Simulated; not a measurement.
Take ZrN in the rock salt structure (space group Fm-3m, No. 225; a = 4.5862 Å) as the base.

Computed with r2SCAN (PAW; 500 eV plane waves; scalar-relativistic without spin-orbit coupling).

Before the change:

```
Quantity           Result
---------------  --------
Volume per atom  12.06 Å³
```

It is then changed as follows: a hydrostatic pressure of 4.2 GPa.

Problem. What does the calculation give for the volume per atom after the change?

Solution. The volume per atom falls by 0.19 Å³ (12.06 Å³ → 11.87 Å³).

Load acts through the strain it causes; cell and atoms are relaxed under it. No phonon test of stability was made. All final runs are without spin polarisation. An odd electron count without spin: ZrN.
